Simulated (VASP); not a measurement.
Mg2Si: energy against strain

Mg2Si (antifluorite, Fm-3m, 21.438 Å³/atom and stress up to 0.01 GPa in the relaxed cell, cube axes along x, y and z) under a strain ε along a cube axis (axis z), the other axes held. PBE in VASP (plane waves, PAW), 480 eV, 8×8×8 Γ-centred mesh, Gaussian smearing 0.05 eV; ions are relaxed, or left where forces stay under 0.02 eV/Å, within the symmetry of each cell.

Here s stands for strain and y for E less E0.

```csv
strain (%),E less E0 (meV/atom)
-1.50,1.79
-1.00,0.79
-0.50,0.20
0.00,0.00
0.50,0.20
1.00,0.78
1.50,1.73
3.00,?
```

Taking a parabola for y over the 7 complete rows: Least squares gives y = 0.003 - 0.0143·s + 0.7810·s². Residuals (row less fit): 0.008, -0.008, -0.005, -0.003, 0.009, 0.010, -0.009; standard error 0.010 (degrees of freedom: 4). Twice the quadratic coefficient over the volume, 2 × 0.7810 meV × 10⁴ × 0.1602 / 21.438 Å³, is the elastic constant C11 = 116.7 ± 0.7 GPa (± standard error of the fit, which holds the terms cut off).

Predict the withheld y at s = 3.00 from the fit, and compare with the calculation.

y = 0.003 - 0.0143 × 3.0 + 0.7810 × 3.0² = 6.989 meV/atom. The calculation gives 6.78 meV/atom, 0.209 meV/atom below the prediction (3.1 % of the range of y in the table). The row lies outside the fitted rows, so this is an extrapolation. From the scatter of the fitted rows alone, a prediction at this place has a standard error of 0.040 meV/atom, so the miss is 5.2 times that.

A polynomial of degree 3 through the 12 other runs of the series gives 6.78 there, so most of the miss is curvature that the fit leaves out. Rows are the converged runs of the series near zero and its far end, less any whose ions stayed unrelaxed beside relaxed ones; series whose fitted rows scatter by over a few per cent of the range, as at a crossing or softening among them, aren't shown in this form. Most that stay on the fit to the last digits aren't either.
